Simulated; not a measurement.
A set of cells, compared by their work function (top / bottom face where they differ).

Cell A: a sheet of composition Ga2, 2 atoms, hexagonal cell of 4.33 Å (16.2 Å²), symmetry P6/mmm within 0.02 Å, 0.0 Å thick under 16 Å of vacuum, in-plane vectors relaxed; planes from bottom to top: Ga2, all atoms in one plane; a model cell; spin state with PBE: run without spin, k-point mesh 18×18×1.
```yaml
crystal:
  lattice:
    - [4.33165, 0.00000, 0.00000]
    - [-2.16583, 3.75132, 0.00000]
    - [0.00000, 0.00000, 16.00000]
  atoms:
    - { symbol: Ga, position: [0.33333, 0.66667, 0.50000] }
    - { symbol: Ga, position: [0.66667, 0.33333, 0.50000] }
```

Cell B: a sheet of composition Ga2 free-standing, a model cell that takes only its in-plane vectors from Ga (Cmce) (001), 2 atoms, rhombic cell of 4.50 Å (17.7 Å²), symmetry Cmmm within 0.02 Å, 0.0 Å thick under 17 Å of vacuum, in-plane vectors held at the crystal's; planes from bottom to top: Ga2, all atoms in one plane; spin state with PBE: run without spin, k-point mesh 12×12×1.
```
Ga
1.0
    4.49825     0.00000     0.00000
   -2.16291     3.94412     0.00000
    0.00000     0.00000    16.95428
Ga
2
Cartesian
  0.04242   2.63833   8.47711
  2.29292   1.30579   8.47718
```

Computed with an electronic-structure code (plane waves, PAW), its PAW set soft_1, cutoff 420 eV. The structures are at rest with PBE, within the held lattices. Neutral cells; Fermi-Dirac smearing of at most 0.10 eV in the solids, energies taken to zero width. Spin-orbit coupling is left out. A dispersion term ran beside these levels; it doesn't touch the electrons. Vacuum level less Fermi level; the slabs are metallic.

Task: Give the work function (top / bottom face where they differ) (eV) at the level PBE, cell by cell.

Result: 
| cell | PBE |
|---|---|
| A | 4.22 |
| B | 4.10 |

With PBE the top face's value of A exceeds that of B by 0.12 eV.

The program is an electronic-structure code.
